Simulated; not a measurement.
Surface energy of the (321) surface of fcc Ir in its 1x1 cell, outermost plane spacing 0.52 Å in the ideal cut, worked from total energies, which count from the potentials' own zero.

Level of theory: RPBE, at the PBE geometry (plane waves to 420 eV, PAW).

Model: 21-atom slab, 10.3 Å thick at the start (thin: gaps and levels are the slab's own), 8x7x1 mesh, Fermi-Dirac 0.1 eV, dipole correction, single point; on the structure that PBE left under its start's symmetry; no spin, no spin-orbit, no U.

| quantity | value |
|---|---|
| slab, Ir21 | -250914.6128 eV |
| bulk cell, Ir, on the slab's in-plane mesh | -11948.7500 eV |
| area of one face | 28.033 Å² |

**Question.** What surface energy follows, as the mean over the slab's two faces?

**Answer.** the slab holds N = 21 bulk cells, so E(slab) − N·E(bulk) = 9.138 eV. Divided by 2A = 56.07 Å² this is 163.0 meV/Å², and with 1 eV/Å² = 16.02 J/m², γ = 2.61 J/m².
